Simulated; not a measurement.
**NaF, response to strain**

Start from NaF in the rock salt structure (space group Fm-3m, No. 225).

```yaml
crystal:
  lattice:
    - [0.00000, 2.35059, 2.35059]
    - [2.35059, 0.00000, 2.35059]
    - [2.35059, 2.35059, 0.00000]
  atoms:
    - { symbol: Na, position: [0.00000, 0.00000, 0.00000] }
    - { symbol: F, position: [0.50000, 0.50000, 0.50000] }
```

Cartesian axes are those of the cell as printed.

Strains are applied to the cell and any free atomic positions relax; under biaxial strain the out-of-plane vector relaxes too.

Calculations: Kohn–Sham DFT with the PBE functional, run with PAW and 420 eV plane waves, without spin-orbit coupling.

```tsv
biaxial strain, plane normal [001], relaxed out of plane (%)	band gap (eV)
-3	6.32
-2.5	6.28
-2	?
-1.5	6.20
-1	6.16
-0.5	6.13
0	6.09
```

### Question
Fit E_g = E₀ + Dε (ε in %) to the rows shown and predict the withheld row.

### Answer
Least squares on the printed values gives E₀ = 6.09 eV, D = -76.5 meV per % of strain (largest residual 0.00 eV); this predicts 6.24 eV, and the run gives 6.24 eV, in agreement.

No phonon test of stability was made.
